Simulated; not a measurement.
# Unnamed-code run on Ni3Al (Pm-3m, 4 atoms in the cell): self-consistent single point

Method: PBE (plane waves, PAW; the unnamed code).

Input as run:

Unnamed-code input:
```yaml
crystal:
  lattice:
    - [3.570000, 0.000000, 0.000000]
    - [0.000000, 3.570000, 0.000000]
    - [0.000000, 0.000000, 3.570000]
  atoms:
    - { symbol: Al, position: [0.000000, 0.000000, 0.000000] }
    - { symbol: Ni, position: [0.000000, 0.500000, 0.500000], spin: 0.5 }
    - { symbol: Ni, position: [0.500000, 0.000000, 0.500000], spin: 0.5 }
    - { symbol: Ni, position: [0.500000, 0.500000, 0.000000], spin: 0.5 }
kpoints:
  mp_grid: { grid: [7, 7, 7] }
hamiltonian:
  xc: pbe
  pseudopotentials: { kind: paw }
magnetization:
  spin_polarized: true
scf:
  occupations: { method: gaussian, width: 0.136 }
output:
  forces: true
  eigenvalues: true
  stress: true
```

Log, with long lists cut:

```
WARN basis.ecutwfc = 420 eV, the default
WARN dft: RAYON_NUM_THREADS=1 ignored (pool sized by the plan → 1); use --threads N
Pseudopotentials: kind: paw
Pseudopotential: Al, paw, valence charge 3
Pseudopotential: Ni, paw, valence charge 18
Crystal: 4 atoms, lattice volume = 45.499 Å³
Basis set: ecut = 420 eV, 895 PW (Γ), exchange–correlation on 48×48×48 points (8 copies of the dense FFT grid, shifted against one another)
Bands: 36, of which v1, the nominal top of the filled ones, is band 29 counted from 1 (28 counted from 0)
Symmetry: 48 space group operations
Space group: Pm-3m (ITA 221), of the structure as read, at distance tolerance 3.6e-5 Å
Magnetic group: BNS 221.92 (UNI 1594), of the structure as read, at distance tolerance 3.6e-5 Å
k-points: 20 of 343
Initial density: superposition of atomic densities (chi_scale 0.1, normalization cell)
Starting moments: Σ|m| = 1.5 μB on 3 of 4 sites
Initial wavefunctions: pseudopotential atomic-orbital guess
Eigensolver: davidson
Functional: x = pbe(κ = 0.804, μ = 0.2195149727645171), c = pbe(β = 0.06672455060314922)
iter 1 solved again at ethr=2.95e-3 eV; its pass at ethr=3.10e-3 eV (dr2=1.68e0 eV) is discarded
SCF iter   1: F=—  HF=-18055.549407 eV  |F-HF|=—  |Δ(HF+E_count)|=         —  Δρ=5.27e-2 (↑5.27e-2 ↓3.45e-2)  dr2=1.68e0  dr2_m=1.21e-1  M=0.880 μB ∫|m|=1.050 μB  β_m=0.30  ethr=2.95e-3  ⟨swp⟩=1.2  Hψ=6686  notcnv=0
Mixer restart at iter 1: flushing history
all-band conjugate gradients solve this SCF's bands
preconditioner: auto → Kerker (q_TF=auto, 2.833 Å⁻¹)
spin=Collinear: Kerker preconditioning applied to the charge; magnetization (m = ρ↑ − ρ↓) channel mixes plain (no charge-response kernel on spin).
SCF iter   2: F=—  HF=-18055.268097 eV  |F-HF|=—  |Δ(HF+E_count)|=   2.81e-1  Δρ=2.76e-2 (↑1.34e-2 ↓2.76e-2)  dr2=4.17e-1  dr2_m=3.86e-2  M=0.943 μB ∫|m|=1.108 μB  β_m=0.29  ethr=2.95e-3  ⟨swp⟩=2.0  Hψ=2237  notcnv=0
SCF iter   3: F=—  HF=-18056.287735 eV  |F-HF|=—  |Δ(HF+E_count)|=    1.02e0  Δρ=2.40e-2 (↑1.09e-2 ↓2.40e-2)  dr2=3.96e-1  dr2_m=3.04e-2  M=0.907 μB ∫|m|=1.084 μB  β_m=0.39  ethr=7.32e-4  ⟨swp⟩=2.0  Hψ=1964  notcnv=0  defer=74
SCF iter   4: F=—  HF=-18057.778317 eV  |F-HF|=—  |Δ(HF+E_count)|=    1.49e0  Δρ=2.07e-2 (↑1.10e-2 ↓2.07e-2)  dr2=4.27e-1  dr2_m=1.37e-2  M=0.835 μB ∫|m|=1.021 μB  β_m=0.39  ethr=6.95e-4  ⟨swp⟩=2.1  Hψ=2138  notcnv=0  defer=74
SCF iter   5: F=—  HF=-18058.314585 eV  |F-HF|=—  |Δ(HF+E_count)|=   5.36e-1  Δρ=6.95e-3 (↑6.95e-3 ↓6.54e-3)  dr2=5.56e-2  dr2_m=1.64e-3  M=0.808 μB ∫|m|=0.993 μB  β_m=0.74  ethr=6.95e-4  ⟨swp⟩=2.3  Hψ=2465  notcnv=0  defer=74
SCF iter   6: F=—  HF=-18058.410117 eV  |F-HF|=—  |Δ(HF+E_count)|=   9.55e-2  Δρ=3.15e-3 (↑2.11e-3 ↓3.15e-3)  dr2=1.30e-2  dr2_m=1.69e-3  M=0.760 μB ∫|m|=0.950 μB  β_m=0.76  ethr=9.75e-5  ⟨swp⟩=2.0  Hψ=2271  notcnv=0  defer=74
SCF iter   7: F=—  HF=-18058.405319 eV  |F-HF|=—  |Δ(HF+E_count)|=   4.80e-3  Δρ=1.99e-3 (↑1.99e-3 ↓9.73e-4)  dr2=2.61e-3  dr2_m=1.39e-4  M=0.756 μB ∫|m|=0.947 μB  β_m=0.88  ethr=2.28e-5  ⟨swp⟩=2.0  Hψ=2369  notcnv=0  defer=74
SCF iter   8: F=—  HF=-18058.406858 eV  |F-HF|=—  |Δ(HF+E_count)|=   1.54e-3  Δρ=9.87e-4 (↑9.87e-4 ↓4.32e-4)  dr2=6.56e-4  dr2_m=3.66e-5  M=0.757 μB ∫|m|=0.948 μB  β_m=0.92  ethr=4.58e-6  ⟨swp⟩=2.1  Hψ=1927  notcnv=0  defer=74
SCF iter   9: F=—  HF=-18058.407038 eV  |F-HF|=—  |Δ(HF+E_count)|=   1.80e-4  Δρ=3.93e-4 (↑3.93e-4 ↓1.25e-4)  dr2=8.30e-5  dr2_m=8.36e-6  M=0.757 μB ∫|m|=0.946 μB  β_m=0.96  ethr=1.15e-6  ⟨swp⟩=2.0  Hψ=1850  notcnv=0  defer=74
SCF iter  10: F=—  HF=-18058.407054 eV  |F-HF|=—  |Δ(HF+E_count)|=   1.62e-5  Δρ=2.13e-4 (↑9.72e-5 ↓2.13e-4)  dr2=3.01e-5  dr2_m=1.49e-6  M=0.756 μB ∫|m|=0.945 μB  β_m=0.98  ethr=1.46e-7  ⟨swp⟩=2.0  Hψ=2079  notcnv=0  defer=74
SCF iter  11: F=—  HF=-18058.407056 eV  |F-HF|=—  |Δ(HF+E_count)|=   1.65e-6  Δρ=1.16e-4 (↑6.35e-5 ↓1.16e-4)  dr2=9.75e-6  dr2_m=3.04e-7  M=0.756 μB ∫|m|=0.945 μB  β_m=0.92  ethr=5.28e-8  ⟨swp⟩=1.1  Hψ=1450  notcnv=0  defer=74
SCF iter  12: F=—  HF=-18058.407055 eV  |F-HF|=—  |Δ(HF+E_count)|=   1.21e-6  Δρ=2.21e-6 (↑1.87e-6 ↓2.21e-6)  dr2=3.42e-9  dr2_m=2.01e-10  M=0.756 μB ∫|m|=0.944 μB  β_m=0.96  ethr=1.71e-8  ⟨swp⟩=2.0  Hψ=1867  notcnv=0  defer=74
SCF iter  13: F=-18058.407055 eV  HF=-18058.407055 eV  |F-HF|=3.61e-9  |Δ(HF+E_count)|=   5.57e-9  Δρ=2.06e-6 (↑1.49e-6 ↓2.06e-6)  dr2=3.91e-9  dr2_m=4.49e-11  M=0.756 μB ∫|m|=0.944 μB  ethr=6.00e-12  ⟨swp⟩=7.5  Hψ=5855  notcnv=0
SCF 1 converged in 13 iterations: F = -18058.407055 eV  dr2 = 3.91e-9
SCF converged after 13 iterations
Magnetization: 0.7560 μB (28.8780 up, 28.1220 down)
Absolute magnetization: 0.9451 μB (∫|ρ↑−ρ↓|, with the PAW one-centre terms)
Spin contamination: 0.0154 ħ² per cell (⟨S²⟩ above its minimum at these occupations)
Per-site moments (μB) at R_I (Å): [(-0.016492362172034692, 1.0413031236448396), (0.2797215440405897, 1.0413031236448396), (0.27972154404058974, 1.0413031236448396), (0.27972154404058985, 1.0413031236448396)]
Free energy (F): -18058.407055 eV
Harris-Foulkes:  -18058.407055 eV  (|F-HF|=3.61e-9)
Internal energy: -18058.376203 eV  (E = F + TS)
E sigma→0 (E₀):  -18058.391629 eV
Entropy (-TS):   -0.030852 eV (-7.713 meV/atom)
Fermi energy:    15.676698 eV
--- Per-component energies (eV) ---
  E_band       = -941.458782
  E_kinetic    = 875.914274
  E_local      = -12046.755492  (includes V_loc(G=0)·N_el)
  E_nonlocal   = 1917.809735
  E_hartree    = 5127.991539
  E_xc         = -296.205770
  E_vxc        = -359.743754  (∫ρ·V_xc dr)
  E_paw        = -5359.256416  (= ΣΔE_a)
  E_vpaw       = -1584.676736  (= ΣTr[D̂ρ^β])
  E_aug_tail   = 0.001441  (compensation charges beyond the density's cutoff)
  E_ewald      = -8277.875514
  E_smearing   = -0.030852  (= −TS)
  E_closure    = 0.000000  (closes the sum)
  Σ components = -18058.407055   (vs F -18058.407055, Δ=0.00e0)
--- Forces (eV/Å), atoms counted from 1 ---
  atom   1  Al     0.00000000    -0.00000000    -0.00000000
   [... zero for the other atoms too ...]
  max |Σ_I F_I| component: 8.03e-29 eV/Å
--- Stress (GPa, compression-positive) ---
       -0.498672       0.000000       0.000000
        0.000000      -0.498672       0.000000
        0.000000       0.000000      -0.498672
  P = ⅓ Tr σ = -0.4987 GPa (-4.987 kbar)
  The stress holds the Pulay correction. Without it, at fixed plane waves, as pw.x and ABINIT print it: P = -0.5560 GPa
--- Band table (eV; the first three rows and the last of 40) ---
  k-point 0 ↑: bands = ["-87.4541", "-87.4264", "-87.4264", "-47.8976", "-47.8976", "-47.8976", "-47.8255", "-47.8255", "-47.8255", "-47.7691", "-47.7691", "-47.7691", "5.7262", "11.3813", "12.0474", "12.0474", "12.3925", "12.3925", "12.3925", [...]
  k-point 1 ↑: bands = ["-87.4529", "-87.4276", "-87.4264", "-47.8940", "-47.8940", "-47.8917", "-47.8264", "-47.8264", "-47.8257", "-47.7755", "-47.7717", "-47.7717", "5.9733", "11.4333", "11.9011", "12.2008", "12.4325", "12.4325", "12.4485", [...]
  k-point 2 ↑: bands = ["-87.4496", "-87.4309", "-87.4264", "-47.8849", "-47.8849", "-47.8752", "-47.8296", "-47.8296", "-47.8262", "-47.7933", "-47.7777", "-47.7777", "6.6974", "10.8576", "11.9151", "12.5370", "12.5370", "12.5910", "12.6053", [...]
  k-point 19 ↓: bands = ["-87.0838", "-87.0824", "-87.0824", "-47.5716", "-47.5706", "-47.5706", "-47.5314", "-47.4665", "-47.4665", "-47.4657", "-47.3764", "-47.3764", "10.0741", "11.5674", "11.9685", "11.9685", "13.4070", "13.4070", "13.4075", [...]
```

The run converged in 13 iterations.

The starting cell has typed, rounded lattice constants, without a prior relaxation at this level. The magnetic order is the one reached from the typed start; others were not searched systematically. The unnamed code's pressure includes its estimate of the finite-basis (Pulay) stress.
